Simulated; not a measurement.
Energy of hypothetical BAs in a very slightly distorted rocksalt structure less that of zinc-blende BAs, by level of theory

No measured value is used here.

| level (code) | value (meV/atom) |
|---|---|
| PBE | 899 |
| PBEsol | 841 |
| PBE-D3(BJ) | 857 |

Each level is taken at its own relaxed cell. The program's density-functional and Hartree–Fock values are scalar-relativistic unless marked +SOC, with PAW data made under PBE.

The program is a first-principles code.
